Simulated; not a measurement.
# Fault energy of cubic C on sliding a {111} shuffle plane along <110>

Cell of 6 layers at fixed height, atoms free along the normal alone. Materials are held in the type named, stable or not.

Level of theory: PBE (plane waves to 420 eV, PAW). Spin–orbit coupling is left out; PBE gaps are too small against experiment.

```csv
slide (a/2<110>),γ (mJ/m²)
0.1,…
0.2,2947
0.3,6124
0.4,8898
```

Q: Fill in the missing entries.

A: 
- 0.1, γ (mJ/m²): 755
